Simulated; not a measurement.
Take Ba in the bcc (W type) structure (space group Im-3m, No. 229; a = 5.0241 Å; relaxed with 0.1 eV smearing) as the base. Axes: x, y, z lie along the cube axes.

(Cell as relaxed with PBE.)

Levels (PAW): PBE (420 eV, scalar-relativistic without spin-orbit coupling); PBEsol (420 eV, no spin-orbit coupling).

Each level relaxes its own structure.

```tsv
base	PBE	PBEsol
volume per atom	63.41 Å³	58.22 Å³
lattice parameter a	5.024 Å	4.883 Å
band gap	zero	zero
```

One thing is altered: strain tensor (xx, yy, zz, yz, xz, xy) = (+1.24, +0.83, −0.69, −1.69, −0.49, +0.95) %; the atoms relax in the strained cell.

| quantity | PBE | PBEsol |
|---|---|---|
| pressure (mean of the normal stresses, compression positive) | -0.1 GPa | … |
| energy relative to the base (free energy F) | +3.5 meV/atom | … |
| shortest interatomic distance | 4.309 Å | … |
| band gap | zero | … |

Task: Given the PBE results, estimate those of PBEsol.

Result: 
- pressure (mean of the normal stresses, compression positive), PBEsol: -0.1 GPa
- energy relative to the base (free energy F), PBEsol: +3.6 meV/atom
- shortest interatomic distance, PBEsol: 4.188 Å
- band gap, PBEsol: zero

PBE's shortest interatomic distance lies 0.121 Å above PBEsol's (2.9 %); the two agree on the pressure and band gap. Neither level is exact; PBEsol is the comparison here, not a measurement.

No phonon test of stability was made. The base started in Cmcm and relaxed to Im-3m at this level.
